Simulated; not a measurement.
The parent structure is CdTe in the zinc blende structure (space group F-43m, No. 216; a = 6.6180 Å).

Perturbation: 0.145 holes added to each two-atom primitive cell, a density of 2.0×10^21 cm⁻³, with a uniform compensating background at fixed cell and a 300 K Fermi–Dirac width.

The values are results of an electronic-structure code, PBE, PAW, cutoff 420 eV, no SOC, not measurements.

Base, band edges from the VBM (valence, conduction): X -1.66, 2.68; W -1.94, 4.03; L -0.69, 1.76; Γ 0.00, 0.59; K -1.37, 2.93; U -1.37, 2.93 eV.

Task: Give the band edges at the high-symmetry points of the new zone, measured from its valence-band maximum.

Result: 
```tsv
point	valence edge (eV)	conduction edge (eV)
Γ	0.00	0.65
X	-1.63	2.75
U	-1.35	3.01
K	-1.35	3.01
L	-0.67	1.83
W	-1.90	4.07
```

The separation of the valence and conduction bands is 0.65 eV, direct at Γ. The Fermi level lies 0.29 eV below the valence-band maximum, so the doped cell is metallic.

Carriers are added with a uniform compensating background; total energy and stress of such cells depend on the potential's zero and are not compared; many-body gap narrowing is missing at this level. Spin-orbit coupling, missing from the scalar runs, can matter with Te. Relaxations started from symmetric cells, and stability against distortions was not tested.
